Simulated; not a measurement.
For HgTe (P3₁21, No. 152, 6 atoms in the cell; start mp-358; a measured phase of this formula has another space group), PBE-D4 (PAW) gives:

| Item | Value |
|---|---|
| equilibrium lattice constant a | 4.521 Å |
| lattice parameter c | 10.245 Å |

Q: What does r²SCAN-D4 (PAW) give for the same quantities?

A: 
- lattice constant a: 4.596 Å (grows by 1.7 %)
- lattice parameter c: 10.318 Å (increases by 0.7 %)

Changes are worked out from the printed values.

Unless a cell is named, each level is at its own relaxed cell (PBE-D4 30.22, r²SCAN-D4 31.46 Å³/atom).

Levels without +SOC leave out spin–orbit coupling, which shifts energies and cells of such heavy elements.

Caveats: the relaxation could not lower the start's symmetry, so the cell can be a saddle point above a distorted one (PBE-D4, r²SCAN-D4). The program's density-functional and Hartree–Fock values are scalar-relativistic unless marked +SOC, with PAW data made under PBE.

A start named mp-… is a Materials Project structure, which need not be a measured phase.
